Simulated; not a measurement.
Response to strain in PbO

The parent structure is PbO (space group P4/nmm, No. 129; layered, stacked along the Cartesian z axis).

```
CELL_PARAMETERS angstrom
      4.03423     0.00000     0.00000
      0.00000     4.03423     0.00000
      0.00000     0.00000     4.99370
ATOMIC_POSITIONS crystal
  Pb 0.50000 0.00000 0.76226
  Pb 0.00000 0.50000 0.23774
  O  0.50000 0.50000 0.00000
  O  0.00000 0.00000 0.00000
```

Cartesian axes are those of the cell as printed.

Strains are applied to the cell and any free atomic positions relax.

The values are results of PBE-D3(BJ), spin-orbit coupling left out, not measurements.

Notes on the quantities. pressure: mean of the normal stresses, compression positive; band gap: an upper bound: an edge found on the path is not a true extremum; the base alone.

| case | volume per atom | pressure | largest internal atomic displacement | band gap |
|---|---|---|---|---|
| base | 20.32 Å³ | 0.01 GPa | – | 1.27 eV |
| uniaxial strain ε_zz = +0.60 % | 20.44 Å³ | -0.09 GPa | – | 1.29 eV |
| uniaxial strain ε_zz = +1.80 % | 20.68 Å³ | -0.28 GPa | 0.019 Å | 1.33 eV |
| uniaxial strain ε_zz = +2.40 % | 20.81 Å³ | -0.36 GPa | 0.025 Å | 1.35 eV |
| uniaxial strain ε_zz = +3.00 % | 20.93 Å³ | -0.44 GPa | 0.031 Å | 1.38 eV |

Spin-orbit coupling, missing from the scalar runs, can matter with Pb. Stability against distortions was not tested. The D3 term's C6 switches between coordination references near this geometry, which can add small steps to energies.
